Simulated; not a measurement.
Consider SnSe$_{2}$ in the CdI2 type structure (space group P-3m1, No. 164; a = 3.794 Å, c = 5.744 Å; layered, stacked along the Cartesian z axis).

Structures relaxed with plane-wave PAW DFT at the PBEsol-D3(BJ) level (unnamed code 420 eV), scalar-relativistic without spin-orbit coupling.

Base:

Simulated powder pattern, Cu Kα1, λ = 1.54056 Å (kinematic, ideal powder, no thermal factors, no anomalous dispersion; the 14 strongest lines at most, above 2 %, up to 2θ = 90°):

```tsv
2θ (°)	I/Imax (%)	hkl
15.41	22	(001)
31.34	100	(011)
41.74	50	(102)
47.45	5.4	(003)
47.92	32	(110)
50.64	6.1	(111)
55.50	11	(103)
58.38	16	(201)
65.39	13	(022)
69.73	10	(113)
78.79	14	(121)
84.57	9.6	(114)
85.03	13	(212)
89.40	5.5	(300)
```

Modification: every Sn is replaced by Pt; the structure is relaxed again.

After the change:

Simulated powder pattern, Cu Kα1, λ = 1.54056 Å (kinematic, ideal powder, no thermal factors, no anomalous dispersion; the 14 strongest lines at most, above 2 %, up to 2θ = 90°):

```tsv
2θ (°)	d (Å)	I/Imax (%)	hkl
19.16	4.630	32	(001)
27.52	3.238	18	(100)
33.75	2.653	100	(011)
48.29	1.883	45	(102)
48.66	1.870	37	(110)
52.76	1.734	14	(111)
56.82	1.619	2.6	(200)
59.89	1.543	3.6	(003)
60.53	1.528	19	(201)
67.14	1.393	9.7	(103)
70.98	1.327	15	(022)
80.67	1.190	9.4	(113)
81.23	1.183	17	(121)
87.19	1.117	5.0	(023)
```

The indices refer to each structure's own conventional cell; one index is shown for lines that coincide.

No phonon test of stability was made. The final runs are not spin-polarised. PtSe2 keeps the space group P-3m1 and six Se around each Pt, but its layers close up on relaxing (c = 4.630 Å). This level draws the layers too close in both compounds: the measured c axes are clearly longer, so measured (001) lines lie at lower angles.
